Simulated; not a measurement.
CdI2 (1×1) on Bi2Se3 (1×1), started at antiparallel, no shift (CdI2 octahedral (1T); the planes next to the gap being Se below and I above; facing atoms over hollows or bridges; layers strained to one cell)

Levels used, each named beside its values: PBE+D3(BJ) (plane waves to 420 eV, PAW); PBE (plane waves to 420 eV, PAW); r2SCAN (plane waves to 500 eV, PAW); PBE+D3(BJ) with spin-orbit coupling (plane waves to 420 eV, PAW); HSE06 (plane waves to 420 eV, PAW). Geometries and values that name no level are of the first. Values not marked SOC have no spin–orbit coupling. Its k-point mesh 9×9×1, Fermi–Dirac width 0.01 eV. HSE06 ran on meshes of its own (6×6×1); its edges and gaps are taken over the mesh and over extra points off it, mostly where PBE has its edges. A dipole correction is on.

- gap between facing atomic planes = 3.13 Å
- step of the vacuum level across the stack (top less bottom) = -0.12 eV
- in-plane strain of CdI2 against the same sheet relaxed alone = -2.8 %
- interaction energy of the frozen layers = -17.5 meV/Å²
- interaction energy without the D3 term at this geometry = +2.4 meV/Å²
- interaction energy at r2SCAN, without a dispersion term, at this geometry = -2.0 meV/Å²
- r2SCAN gap over the mesh and listed points off it = 1.25 eV
- spacing and interaction energy when relaxed at plain PBE (a flat surface, so the spacing is loose) = 4.1 Å and -0.7 meV/Å²
- PBE gap over the mesh and listed points off it = 0.93 eV, indirect (lowest direct gap 1.14 eV)
- valence and conduction edges under the vacuum level of the lower face = 5.93 and 5.00 eV
- HSE06 gap at the same geometry = 1.46 eV
- PBE+SOC gap at the same geometry = 0.42 eV
- valence and conduction offsets, upper less lower, from the shift of the potential inside the sheets = -0.22 and +1.13 eV
- pair of offsets from the separate layers' vacuum levels = -0.08 and +1.26 eV
- alignment of the rigid sheets, which mixing between the layers can blur = type I (straddling)

```yaml
crystal:
  lattice:
    - [4.12556, 0.00000, 0.00000]
    - [-2.06278, 3.57284, 0.00000]
    - [0.00000, 0.00000, 31.94000]
  atoms:
    - { symbol: Se, position: [0.33333, 0.66667, 0.28863] }
    - { symbol: Bi, position: [0.66667, 0.33333, 0.33809] }
    - { symbol: Se, position: [0.00000, 0.00000, 0.39874] }
    - { symbol: Bi, position: [0.33333, 0.66667, 0.45932] }
    - { symbol: Se, position: [0.66667, 0.33333, 0.50875] }
    - { symbol: I, position: [0.33333, 0.66667, 0.60670] }
    - { symbol: Cd, position: [0.00000, 0.00000, 0.66250] }
    - { symbol: I, position: [0.66667, 0.33333, 0.71849] }
```
